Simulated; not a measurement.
Response to strain in ZrSe2

Consider ZrSe2 in the CdI2 type structure (space group P-3m1, No. 164; a = 3.735 Å, c = 6.032 Å; layered, stacked along the Cartesian z axis). Axes: x lies along a and z along c of the hexagonal cell.

Strains are applied to the cell and any free atomic positions relax.

Method: PBE-D3(BJ) (PAW; 420 eV plane waves; without spin-orbit coupling).

Notes on the quantities. energy relative to the base: free energy F; pressure: mean of the normal stresses, compression positive.

| case | energy relative to the base | volume per atom | largest internal atomic displacement | pressure |
|---|---|---|---|---|
| base | 0 meV/atom | 24.29 Å³ | – | 0.0 GPa |
| tensor shear ε_xz = +0.86 % | +0.3 meV/atom | 24.29 Å³ | 0.026 Å | 0.0 GPa |
| tensor shear ε_xz = +1.14 % | +0.6 meV/atom | 24.29 Å³ | 0.034 Å | 0.0 GPa |
| tensor shear ε_xz = +0.57 % | +0.2 meV/atom | 24.29 Å³ | 0.017 Å | 0.0 GPa |
| tensor shear ε_xz = +1.71 % | +1.4 meV/atom | 24.28 Å³ | 0.051 Å | 0.1 GPa |
| tensor shear ε_xz = +0.29 % | 0.0 meV/atom | 24.29 Å³ | – | 0.0 GPa |
| tensor shear ε_xz = +1.43 % | [?] | 24.29 Å³ | [?] | 0.0 GPa |
| tensor shear ε_xz = +2.00 % | +1.9 meV/atom | 24.28 Å³ | 0.059 Å | 0.1 GPa |

Task: What belongs in the blanks?

Result: 
- tensor shear ε_xz = +1.43 %, energy relative to the base: +1.0 meV/atom
- tensor shear ε_xz = +1.43 %, largest internal atomic displacement: 0.042 Å

No phonon test of stability was made. The final runs are not spin-polarised.
